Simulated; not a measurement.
Consider this model of amorphous Hf32O64.

```xyz
96
Lattice="10.7284 -0.1351 0.1029 -0.1351 11.1678 0.1765 0.1029 0.1765 10.9572" Properties=species:S:1:pos:R:3 pbc="T T T"
Hf     3.3704     4.2711     3.8894
Hf     4.7092     6.2735     1.8789
Hf     6.6157     5.4086     9.5053
Hf     7.8887     1.8517     3.2783
Hf     1.2534     8.1070     7.7793
Hf     0.0412     1.4682     1.4846
Hf     2.2421     7.2139     4.8751
Hf     3.5340     5.8342     8.0927
Hf    10.5731     9.1789     2.5215
Hf     7.9789     9.6480     5.3134
Hf     5.6454     3.1772     1.0642
Hf     3.1105     2.2540     9.6234
Hf     9.2090     4.2120     0.5913
Hf     0.1048     3.7492     4.5228
Hf     5.7643     8.3036     8.3006
Hf     5.6308     0.2819     8.6244
Hf     0.9165    10.9735     9.9717
Hf     8.7151     6.0699     6.8869
Hf     3.1010    10.7966     6.7293
Hf     5.8791     7.1594     5.0262
Hf     2.5457     0.6896     3.6318
Hf     5.4672    10.8049     3.3840
Hf     0.8218     6.1003     1.9523
Hf     6.0970     3.6406     6.5144
Hf     8.1248     2.4005     8.9009
Hf     0.4104     3.7404     8.1857
Hf     0.1600     0.9058     6.8849
Hf     7.9653    10.3603     0.5401
Hf     7.8705     5.0148     3.7396
Hf     9.6154     7.6010    10.9659
Hf     4.1456     9.8907     0.5326
Hf     9.1008     9.3502     8.2482
O      7.3290     0.2055     4.2798
O      3.6438    10.8607     2.3869
O      0.8312     3.0849     6.1897
O      6.5566     1.8875     7.5830
O      3.8509     1.1509     7.8543
O      8.3038     6.0179    10.6929
O      1.6540     0.5242     5.4455
O      6.8288     5.4156     5.7081
O      8.8058     8.6340     1.5193
O      9.5665     5.4848     2.6512
O      3.9818     6.5036     4.1231
O      9.8885    11.0588     8.9359
O      9.3573     9.4693     3.9791
O      2.7860     5.5927     1.8928
O      1.6699     1.5085    10.9694
O      2.0179     6.3193     6.6423
O      7.8720     7.5828     5.4740
O      4.7815     7.1836     6.7797
O      9.5779     2.2379     7.5077
O      4.3191     3.8543     5.5607
O      7.7176     4.3053     7.9287
O      5.0224     6.7289     9.3568
O      5.4876     9.6031     9.8762
O      0.9664     7.8120     3.4652
O      9.8375     3.2003     9.9237
O     10.2867     5.2955     7.9143
O      5.9574     9.1063     4.4723
O      1.4872    10.2329     7.9597
O      6.4496     6.3686     3.1705
O      7.7494     3.6920     2.1229
O      7.1907     3.4776    10.4577
O     10.7115     8.5182     9.4974
O      6.2563    10.2146     1.5728
O      4.6342     0.8279    10.2636
O     10.2285    10.5634     0.7078
O      9.9281     2.0327     3.7405
O      7.4161     6.9438     8.2723
O      9.4006     4.8760     5.2367
O      0.4762     7.8923     1.0685
O      2.3618     8.8692     5.9935
O      5.1517     4.4576     8.1782
O      0.0574     3.4500     1.4846
O      5.6703     5.2206     0.4900
O      4.9015     4.1320     2.7065
O      7.2743     3.1707     4.6879
O      1.4474     5.2314     4.0767
O      2.2554     2.6281     3.4704
O      8.2195     9.0318    10.0649
O      0.8099    11.1565     2.8208
O      7.4910     0.6174     9.7492
O      4.1858     0.1616     4.7502
O      9.4384    10.5551     6.4843
O      7.2464     9.5202     7.4002
O      4.7191     9.9490     7.5028
O      2.3857     4.1032     8.7432
O      1.3092     1.6013     8.5080
O      2.4748     9.9948    10.6791
O     -0.0533     5.7193     0.1171
O     10.0035     7.7998     7.1261
O      5.9957     1.5738     2.4061
O      4.0858     3.2436    11.0236
O      8.7318     1.0142     1.4840
O      2.4762     7.2350     9.0071
O      4.3393     8.1074     1.4003
```

All values below come from PBE, scalar-relativistic without spin-orbit coupling (plane waves to 420 eV, PAW).

The cell was made by melting and quenching with the CHGNet potential and then relaxed with DFT. O atoms were pushed apart under 1.9 Å during the dynamics, to hinder bonds among them. The hot cell started wider than the set density and was brought back towards it in steps. It is the lowest in DFT energy of 4 quenches. It is a model cell: composition and starting density were chosen by hand, and all elements were melted together. No dispersion term was used. Its density started from a set value of 8.50 and ended at 8.52 g/cm³. The quench (nominally 240 K/ps over its main leg) was far faster than any real one, so the model tends to hold more defects than a real film. Values belong to this one cell and scatter from quench to quench. Volume and shape were free in the relaxation.

Bonds are counted up to Hf-Hf 3.34 Å, Hf-O 2.68 Å, O-O 1.58 Å. Two cations that share two anions don't count as bonded, nor two that share one unless they lie closer than Hf-Hf 3.25 Å.

Problem. Give the coordination numbers, mean bond lengths and angles.

Solution. 
```json
{
  "Mean coordination of Hf by anions": "6.06 (3 with 5, 24 with 6, 5 with 7)",
  "Mean coordination of O": "3.03 (8 with 2, 46 with 3, 10 with 4)",
  "Mean Hf-O bond": "2.130 Å (spread 0.123 Å, 194 counted)",
  "Bond angle at Hf": "mean 102.9°, spread 28.7°",
  "Bond angle at O": "mean 114.5°, spread 19.4°"
}
```

Problem. List the pairs of like atoms that count as bonded by the rules above.

Solution. There are none by these rules.
